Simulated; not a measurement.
## A series of runs on a (001) slab of FePt (cut from a parent of space group no. 123; 4 atoms in the cell)

```
FePt
1.0
    2.72800     0.00000     0.00000
    0.00000     2.72800     0.00000
    0.00000     0.00000    17.60600
Fe Pt
2 2
Direct
  0.95919   0.99575   0.44956
  0.98530   0.96073   0.65663
  0.50609   0.52384   0.34234
  0.54941   0.51969   0.55147
```
Moments meant for the start (each program seeds them in its own way; μB, in the order of the atoms Fe Fe Pt Pt): 4.0 4.0 0.0 0.0.

Base run A: LDA (PW92), PAW files made with PBE, self-consistent single point.

Its settings: basis.ecutwfc = 420 eV; kpoints.mp_grid.grid = 7 7 1; hamiltonian.xc = lda; hamiltonian.pseudopotentials = {kind: paw} (the program's default PAW files); magnetization.spin_polarized = true; scf.occupations.method = methfessel_paxton; scf.occupations.width = 0.272 eV.

The starting cell comes from a database of computed structures (which also holds hypothetical and non-ambient phases and stackings), without a prior relaxation at this level. The slab is cut from that crystal, and its faces are unrelaxed. Its atoms were displaced at random. The magnetic order is the one reached from the typed start; others were not searched systematically. The two faces of this cut differ, and no dipole correction was used. In the base run, forces exceed 1 eV/Å.

ΔF is the free energy per atom less that of run A. 

These are the values that this program gave, and no reference: magnetic slabs can end in a higher state.

| run | kpoints.mp_grid.grid, scf.occupations.width | ΔF (meV/atom) | largest force (eV/Å) | size of the net moment (μB/atom) | TS (meV/atom) | k-points |
|---|---|---|---|---|---|---|
| A | 7 7 1, 0.272 eV | 0.00 | 1.512 | 1.71 | -1.2 | 25 |
| B | 5 5 1, 0.03 eV | 44.6 | 1.536 | 1.70 | 0.0 | 13 |
| C | 5 5 1, 0.1 eV | 44.7 | 1.516 | 1.69 | -1.0 | 13 |
| D | 5 5 1, 0.3 eV | 45.3 | 1.521 | 1.69 | -0.5 | 13 |
| E | 6 6 1, 0.03 eV | -23.7 | 1.767 | 1.64 | 0.0 | 20 |
| F | 6 6 1, 0.1 eV | -24.2 | 1.780 | 1.67 | 1.2 | 20 |
| G | 6 6 1, 0.3 eV | -25.2 | 1.801 | 1.69 | -0.6 | 20 |
| H | 7 7 1, 0.03 eV | 1.84 | 1.486 | 1.67 | 0.2 | 25 |
| I | 7 7 1, 0.1 eV | 1.34 | 1.489 | 1.69 | 1.0 | 25 |
| J | 7 7 1, 0.3 eV | 0.21 | 1.518 | 1.71 | -3.1 | 25 |
| K | 8 8 1, 0.03 eV | -6.2 | 1.715 | 1.68 | 0.0 | 34 |
| L | 8 8 1, 0.1 eV | -6.3 | 1.710 | 1.68 | 0.3 | 34 |
| M | 8 8 1, 0.3 eV | -4.2 | 1.697 | 1.70 | -5.9 | 34 |

Run L against A: The free energy falls by 6.3 meV/atom, the largest force goes from 1.512 to 1.710 eV/Å and the size of the net moment hardly changes (1.71 to 1.68 μB/atom).

Run E against A: The free energy goes down by 23.7 meV/atom, the largest force goes from 1.512 to 1.767 eV/Å and the size of the net moment goes from 1.71 to 1.64 μB/atom.

Run M against A: The free energy goes down by 4.2 meV/atom, the largest force goes from 1.512 to 1.697 eV/Å and the size of the net moment moves little (1.71 to 1.70 μB/atom).

Keys are those of the program.
